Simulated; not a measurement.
Adsorption energy and surface dipole of F on the 1x1 (110) surface of zinc-blende GaAs (cut with top plane As + Ga), one in a 2x1 cell, started at the site 'top As', worked from the runs' numbers; total energies count from the potentials' own zero.

Calculation: r2SCAN, at the PBE geometry (plane waves to 500 eV, PAW).

Set-up: 21 atoms, 8.6 Å thick at the start under the adsorbate (thin: gaps and levels are the slab's own); mesh 3x4x1; 0.01 eV smearing; dipole correction on; single point; on the structure that PBE left under its start's symmetry; spin-polarised, no spin-orbit, no U, no dispersion correction. The slab shows no gap on its mesh. The starting moment vanished. The program's check for a lower electronic state was not made.

```csv
quantity,value
slab with the adsorbate,-87361.593 eV
"clean slab, same cell and mesh",-86553.196 eV
"reference, ½ F2(g)",-806.853 eV
area of the cell,46.69 Å²
change of the step from the bottom to the top vacuum level,0.369 eV
```

Question: What is the adsorption energy against this reference?

Answer: E(slab + adsorbate) − E(slab) − E(reference) = -1.54 eV, so in this state the adsorbate is more stable than in the reference, at a coverage of 2.14 a nm².

Question: What dipole does adsorption add to the slab along the outward normal (Helmholtz relation, ε₀ = 0.005526 e/(V·Å))?

Answer: p = −ε₀·A·ΔV = -0.095 e·Å = -0.46 D; its negative end points to the vacuum, which raises the vacuum level.
